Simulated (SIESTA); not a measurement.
Short convergence ladders for Cd (P-3m1, 2 atoms in the cell)

```yaml
crystal:
  lattice:
    - [1.48553, -2.57301, 0.00000]
    - [1.48553, 2.57301, 0.00000]
    - [0.00000, 0.00000, 5.60314]
  atoms:
    - { symbol: Cd, position: [0.33333, 0.66667, 0.25892] }
    - { symbol: Cd, position: [0.66667, 0.33333, 0.75000] }
```

Base method: GGA PBE, numerical atomic orbitals DZP, PseudoDojo PBE standard norm-conserving potentials (rewritten from UPF to PSML) (SIESTA).

Base settings: XC.functional = GGA; XC.authors = PBE; potentials = PseudoDojo PBE standard; PAO.BasisSize = DZP; PAO.EnergyShift = 0.005 Ry; MeshCutoff = 300 Ry; kgrid.MonkhorstPack = 5 5 2; OccupationFunction = MP; OccupationMPOrder = 0; ElectronicTemperature = 100 meV.

**The setting MeshCutoff**

The second cell is the first with its lattice scaled by 0.98.

The k-point mesh stays at the base's, so the ladder's end is converged at best in this setting alone.

Only quantities that move along the ladder and can be compared are tabulated.

| MeshCutoff | free energy less the last step's (meV/atom) | energy of the compressed cell less the first (meV/atom) | pressure (GPa) | largest difference of a force vector from the last step's (eV/Å) |
|---|---|---|---|---|
| 135 Ry (135 Ry used) | -22.43 | 42.17 | 2.71 | 0.066 |
| 210 Ry (220 Ry used) | -4.10 | 40.78 | 2.58 | 0.002 |
| 255 Ry (257 Ry used) | -1.18 | 40.41 | 2.46 | 0.001 |
| 450 Ry (456 Ry used) | -0.29 | 40.37 | 2.48 | 0.000 |
| 600 Ry (668 Ry used) | 0.00 | 40.34 | 2.50 | 0.000 |

Coarsest MeshCutoff that holds the energy of the compressed cell less the first within 0.5 meV/atom of the last step, with all finer ones: 210 Ry (220 Ry used); the step before is off by 1.8 meV/atom.

Coarsest MeshCutoff that holds the free energy within 2 meV/atom of the last step, with all finer ones: 255 Ry (257 Ry used); the step before is off by 4.1 meV/atom.

Coarsest MeshCutoff that holds the pressure within 0.1 GPa of the last step, with all finer ones: 210 Ry (220 Ry used); the step before is off by 0.21 GPa.

The energy difference between the two cells stays within 1 meV/atom of the last step's from 210 Ry on, the total only from 450 Ry on: much of the error is common to both cells and cancels.

**The setting basis size**

Level: DFT, GGA PBE, numerical atomic orbitals (SZ to TZDP, by row), PseudoDojo PBE standard norm-conserving potentials (rewritten from UPF to PSML).

Moved along: PAO.BasisSize.

The second cell is the first with its lattice scaled by 0.98.

The mesh stays at the base's, so the ladder's end is converged at best in this setting alone.

The sets are ordered by size and need not be nested.

Only quantities that move along the ladder and can be compared are tabulated.

| basis (functions) | energy of the compressed cell less the first (meV/atom) | pressure (GPa) | largest difference of a force vector from the last step's (eV/Å) |
|---|---|---|---|
| SZ (20) | 447.50 | 51.00 | 0.273 |
| SZP (26) | 31.45 | 1.40 | 0.012 |
| DZ (32) | 167.74 | 17.98 | 0.450 |
| DZP (38) | 40.40 | 2.48 | 0.030 |
| TZP (50) | 37.45 | 2.23 | 0.013 |
| TZDP (56) | 39.73 | 2.60 | 0.000 |

Coarsest basis (functions) that holds the pressure within 1 GPa of the last step, with all finer ones: DZP (38); the step before is off by 15 GPa.

Coarsest basis (functions) that holds the forces within 0.02 eV/Å: not settled: the last two steps still differ by 0.013 eV/Å, over half the tolerance, so the ladder does not show it.

Coarsest basis (functions) that holds the energy of the compressed cell less the first within 2 meV/atom: not settled: the last two steps still differ by 2.3 meV/atom, over half the tolerance, so the ladder does not show it.

On the base run: the starting cell has typed, rounded lattice constants, without a prior relaxation at this level. Its lattice was rescaled by up to half a per cent. One atom was moved a little off its site on purpose. Values carry the incompleteness of an atom-centred basis. Without a gap this mesh is coarse (it stands for a supercell whose shortest vector is 11 Å).
